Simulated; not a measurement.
Band offset of MgTe/CdTe (001) on MgTe by the potential line-up, from a (001) superlattice of 6 double layers of MgTe and 12 of CdTe (both in the zinc blende type), in-plane lattice that of MgTe; the cell holds Mg6Te18Cd12 (MgTe held in this type, which need not be the stable form). Offsets are the edge of CdTe less that of MgTe.

Values marked by level come from PBE (plane waves to 420 eV, PAW); HSE06 (plane waves to 420 eV, PAW). Geometries and values that name no level are of the first. Scalar-relativistic, without spin–orbit coupling; with elements this heavy it can move edges by tenths of an eV. Its k-point mesh 5×5×1, Fermi–Dirac width 0.01 eV. HSE06 ran on meshes of its own (4×4×3); its edges and gaps are taken over the mesh and over extra points off it, mostly where PBE has its edges.

```
quantity (eV)                                          MgTe    CdTe
---------------------------------------------------  ------  ------
valence edge over the bulk's mean potential (HSE06)  -0.962  -0.540
conduction edge over the same (HSE06)                 2.208   0.882
```

In the superlattice the mean electrostatic potential energy in CdTe lies +0.237 eV against that in MgTe (PBE).

Work out the offsets and the type of alignment.

Valence: -0.540 − (-0.962) + (+0.237) = +0.659 eV. Conduction: 0.882 − (2.208) + (+0.237) = -1.089 eV. The junction is type I (straddling).
